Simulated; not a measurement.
Response to strain in CdF2

The parent structure is CdF₂ in the fluorite structure (space group Fm-3m, No. 225; a = 5.4815 Å). Axes: x, y, z lie along the cube axes.

Strains are applied to the cell and any free atomic positions relax.

Computed with PBE (PAW; 420 eV plane waves; spin-orbit coupling left out).

```json
[
 {"uniaxial strain ε_zz (%)": "0", "band gap (eV)": "2.92"},
 {"uniaxial strain ε_zz (%)": "0.5", "band gap (eV)": "2.89"},
 {"uniaxial strain ε_zz (%)": "1", "band gap (eV)": "2.87"},
 {"uniaxial strain ε_zz (%)": "1.5", "band gap (eV)": "2.85"},
 {"uniaxial strain ε_zz (%)": "2", "band gap (eV)": "2.82"},
 {"uniaxial strain ε_zz (%)": "2.5", "band gap (eV)": "?"},
 {"uniaxial strain ε_zz (%)": "3", "band gap (eV)": "2.77"}
]
```

### Question
Fit E_g = E₀ + Dε (ε in %) to the rows shown and predict the withheld row.

### Answer
Least squares on the printed values gives E₀ = 2.92 eV, D = -49.1 meV per % of strain (largest residual 0.00 eV); this predicts 2.80 eV, and the run gives 2.80 eV, in agreement.

Whether these cells are dynamically stable was not tested.
